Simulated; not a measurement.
Consider the reaction energy. Reaction: La (P6₃/mmc) + 1/16 O2 (gas) + 11/8 H2 (gas) → 1/8 La8H22O (Cm). A negative value means that the right-hand side lies lower.

La8H22O (Cm), 31 atoms in the cell, a perfect crystal on lattice vectors that match the other cells'; this is a structure built by hand that this text hasn't matched to a measured one, k-point mesh 2×4×4 on the run's own vectors.

La (P6₃/mmc), 4 atoms in the cell, k-point mesh 18×18×6 on the run's own vectors. Conventional cell: a = b = 3.7694 Å, c = 12.1134 Å, α = β = 90.00°, γ = 120.00°.

An isolated O2 molecule (triplet) in a box of 11 × 11 × 13 Å.

An isolated H2 molecule (singlet) in a box of 11 × 11 × 13 Å.

Plane-wave PAW calculations with the program, its default PAW set, cutoff 420 eV, 500 eV for r2SCAN. The structures are at rest with PBE; other levels are single points on them. HSE06 runs on coarser k-point meshes, mended by the PBE difference between the two meshes. Some cells are metallic or hold partly filled levels, where a hybrid on a coarse mesh is less sure. Neutral cells; Fermi-Dirac smearing of at most 0.10 eV in the solids, energies taken to zero width. The lattices are those relaxed with PBE, so at other levels the solids can be strained, which adds to the spread. A dispersion term (D3(BJ), or D4 for r2SCAN) was computed beside these levels and is taken off wherever the name lacks it. No zero-point or thermal terms. No structure search was made; lower ones may exist. The runs are scalar-relativistic, without spin-orbit coupling.

Task: Give the value at the level r2SCAN.

Result: -3.29 eV, for La (P6₃/mmc) + 1/16 O2 (gas) + 11/8 H2 (gas) → 1/8 La8H22O (Cm).

Task: How does the value move with the functional?

Result: 
| Method | value (eV) | less r2SCAN |
|---|---|---|
| HSE06 | -3.20 | 0.09 |

The levels span 0.09 eV, from r2SCAN (-3.29) to HSE06 (-3.20).
